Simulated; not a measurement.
Start of a relaxation of bcc Mo (0 0 1) on polar orthorhombic HfO2 (1 0 0), one O vacancy in the substrate at each interface (film strained to the substrate, started from cuts of the bulks and a machine-learned relaxation; slabs Hf20O42 and Mo30, which can lie off the formulas), prepared with a machine-learned potential:

```
CELL_PARAMETERS angstrom
      7.19152     0.00000    -0.00993
     -0.04545     7.19138    -0.02653
      2.38116    -3.09057    24.79986
ATOMIC_POSITIONS crystal
  Hf 0.21962 0.01393 0.09321
  Hf 0.79228 0.53052 0.08321
  Hf 0.44882 0.80809 0.18610
  Hf 0.94245 0.30811 0.18346
  Hf 0.71360 0.99811 0.07816
  Hf 0.29374 0.49751 0.08607
  Hf 0.42631 0.31136 0.20472
  Hf 0.92695 0.81453 0.20533
  O  0.00615 0.02581 0.16204
  O  0.47393 0.52391 0.15790
  O  0.28122 0.76441 0.11536
  O  0.78259 0.26383 0.11070
  O  0.69632 0.26821 0.22548
  O  0.19644 0.77572 0.22745
  O  0.54589 0.46070 0.04822
  O  0.99927 0.97439 0.05078
  O  0.46508 0.02818 0.04639
  O  0.05850 0.48419 0.04708
  O  0.75838 0.72994 0.02524
  O  0.20421 0.28795 0.12675
  O  0.71105 0.79604 0.12917
  O  0.45338 0.05935 0.15426
  O  0.94718 0.56406 0.15440
  Hf 0.15227 0.12015 0.31655
  Hf 0.65100 0.62965 0.31425
  Hf 0.38030 0.91818 0.40733
  Hf 0.88004 0.42220 0.40478
  Hf 0.65084 0.11234 0.29655
  Hf 0.14879 0.60839 0.29506
  Hf 0.37298 0.41898 0.42686
  Hf 0.86872 0.91131 0.42522
  O  0.93781 0.13212 0.38407
  O  0.44223 0.63190 0.38372
  O  0.20723 0.85843 0.33931
  O  0.70429 0.36654 0.33697
  O  0.63778 0.36171 0.44755
  O  0.13070 0.90373 0.45345
  O  0.43243 0.54180 0.27099
  O  0.93104 0.04077 0.27316
  O  0.39388 0.11667 0.26520
  O  0.89368 0.61229 0.26346
  O  0.14974 0.35101 0.23424
  O  0.64948 0.84488 0.23842
  O  0.12386 0.40163 0.34387
  O  0.62531 0.90844 0.34678
  O  0.36995 0.17020 0.37468
  O  0.87871 0.67295 0.37057
  Hf 0.10658 0.13540 0.52679
  Hf 0.59690 0.72063 0.53154
  Hf 0.59217 0.21107 0.51794
  Hf 0.07039 0.64137 0.52580
  O  0.14640 0.90960 0.56398
  O  0.55552 0.46372 0.55861
  O  0.35749 0.63550 0.49547
  O  0.86122 0.12640 0.49736
  O  0.34223 0.19570 0.48327
  O  0.83469 0.68036 0.47740
  O  0.09530 0.44065 0.45269
  O  0.59365 0.93038 0.45674
  O  0.07243 0.40396 0.55956
  O  0.55592 0.00024 0.56556
  O  0.82547 0.71665 0.57781
  Mo 0.66003 0.46944 0.71234
  Mo 0.85929 0.07838 0.71117
  Mo 0.26184 0.27299 0.71044
  Mo 0.45690 0.86987 0.71227
  Mo 0.06761 0.67364 0.71250
  Mo 0.56588 0.12436 0.65138
  Mo 0.78423 0.74812 0.65818
  Mo 0.16918 0.94753 0.65256
  Mo 0.39363 0.54077 0.65534
  Mo 0.98035 0.35485 0.65703
  Mo 0.61674 0.53335 0.83864
  Mo 0.81929 0.13211 0.83568
  Mo 0.21878 0.33383 0.83737
  Mo 0.41978 0.93148 0.83791
  Mo 0.02200 0.73473 0.83845
  Mo 0.53805 0.20317 0.77524
  Mo 0.73868 0.80302 0.77653
  Mo 0.13941 0.00482 0.77541
  Mo 0.33910 0.60331 0.77678
  Mo 0.93941 0.40468 0.77557
  Mo 0.59064 0.57128 0.96710
  Mo 0.78953 0.18996 0.94957
  Mo 0.16180 0.39336 0.95981
  Mo 0.40477 0.99488 0.95905
  Mo 0.97769 0.82129 0.96756
  Mo 0.49514 0.26689 0.90058
  Mo 0.70103 0.85836 0.90051
  Mo 0.10535 0.06138 0.90015
  Mo 0.29926 0.66497 0.90444
  Mo 0.89934 0.47177 0.90028
```

Method: PBE (plane waves to 420 eV, PAW). No spin–orbit coupling; the runs are not spin-polarised. Its k-point mesh 4×4×1, Fermi–Dirac width 0.05 eV.

Held fixed: cell quantities a, b, gamma; free forces relaxed under 0.04 eV/Å.

**Question.** What does it relax into, and how much energy is released?

**Answer.** The energy falls by 2.572 eV, and the end has space group P1.

```
CELL_PARAMETERS angstrom
      7.19032     0.00091     0.13195
     -0.04511     7.19113    -0.06614
      2.86890    -3.22583    24.26523
ATOMIC_POSITIONS crystal
  Hf 0.22065 0.99708 0.09065
  Hf 0.81076 0.53349 0.08336
  Hf 0.44633 0.80293 0.18541
  Hf 0.94632 0.30886 0.18340
  Hf 0.70860 0.00057 0.07851
  Hf 0.33383 0.47517 0.07531
  Hf 0.43365 0.30482 0.20091
  Hf 0.91501 0.80855 0.20417
  O  0.02751 0.02163 0.16393
  O  0.49967 0.51568 0.15173
  O  0.31292 0.74630 0.10834
  O  0.79989 0.26049 0.10969
  O  0.69395 0.24644 0.22517
  O  0.18830 0.76191 0.22637
  O  0.60519 0.41059 0.03503
  O  0.00124 0.95042 0.05007
  O  0.46724 0.03969 0.04146
  O  0.07937 0.49381 0.04536
  O  0.73643 0.73464 0.02866
  O  0.21712 0.28087 0.12034
  O  0.73315 0.80232 0.13398
  O  0.46579 0.04791 0.14886
  O  0.95513 0.55849 0.15294
  Hf 0.13748 0.09644 0.31485
  Hf 0.63837 0.62592 0.31346
  Hf 0.35328 0.91407 0.41248
  Hf 0.86523 0.41340 0.40606
  Hf 0.62455 0.10431 0.30013
  Hf 0.13251 0.59264 0.29542
  Hf 0.36522 0.40681 0.42649
  Hf 0.83624 0.89727 0.42610
  O  0.93386 0.11870 0.38863
  O  0.42816 0.62880 0.38636
  O  0.20624 0.84410 0.34012
  O  0.68477 0.36066 0.33949
  O  0.61740 0.32698 0.44911
  O  0.09539 0.86995 0.45786
  O  0.42503 0.52265 0.27127
  O  0.91061 0.02344 0.27626
  O  0.38580 0.09205 0.26035
  O  0.88559 0.58244 0.25947
  O  0.15672 0.33967 0.23183
  O  0.63504 0.82008 0.24368
  O  0.10959 0.37855 0.34198
  O  0.62565 0.90203 0.35469
  O  0.36526 0.15341 0.37214
  O  0.88118 0.65999 0.36698
  Hf 0.06683 0.12540 0.53551
  Hf 0.56201 0.73517 0.53572
  Hf 0.55639 0.20924 0.52306
  Hf 0.04673 0.64128 0.52111
  O  0.14746 0.89108 0.56334
  O  0.53852 0.47162 0.56572
  O  0.34307 0.60839 0.49774
  O  0.82435 0.10840 0.50429
  O  0.30774 0.17487 0.48637
  O  0.79838 0.64942 0.47387
  O  0.08316 0.42909 0.45204
  O  0.56109 0.91276 0.46595
  O  0.04132 0.41006 0.56445
  O  0.49781 0.01188 0.57720
  O  0.80828 0.75219 0.57288
  Mo 0.69101 0.49056 0.70904
  Mo 0.89261 0.09875 0.70643
  Mo 0.28757 0.29451 0.70690
  Mo 0.49347 0.88576 0.70892
  Mo 0.09613 0.69551 0.70665
  Mo 0.59051 0.14206 0.65151
  Mo 0.81573 0.77699 0.65342
  Mo 0.22124 0.95962 0.64196
  Mo 0.43458 0.54633 0.64841
  Mo 0.01339 0.38358 0.64822
  Mo 0.63216 0.55492 0.83885
  Mo 0.83447 0.15574 0.83656
  Mo 0.23194 0.35315 0.83615
  Mo 0.43121 0.95350 0.83675
  Mo 0.03429 0.75690 0.83826
  Mo 0.56016 0.22515 0.77592
  Mo 0.76279 0.82543 0.77720
  Mo 0.15890 0.02433 0.77437
  Mo 0.35970 0.62483 0.77682
  Mo 0.96175 0.42827 0.77597
  Mo 0.58615 0.60225 0.96730
  Mo 0.75843 0.23375 0.96284
  Mo 0.17407 0.41553 0.96281
  Mo 0.39553 0.00817 0.96219
  Mo 0.97090 0.83450 0.96778
  Mo 0.49655 0.28117 0.90355
  Mo 0.70479 0.89278 0.90491
  Mo 0.09914 0.08951 0.90568
  Mo 0.30407 0.68777 0.90712
  Mo 0.90395 0.48623 0.90425
```
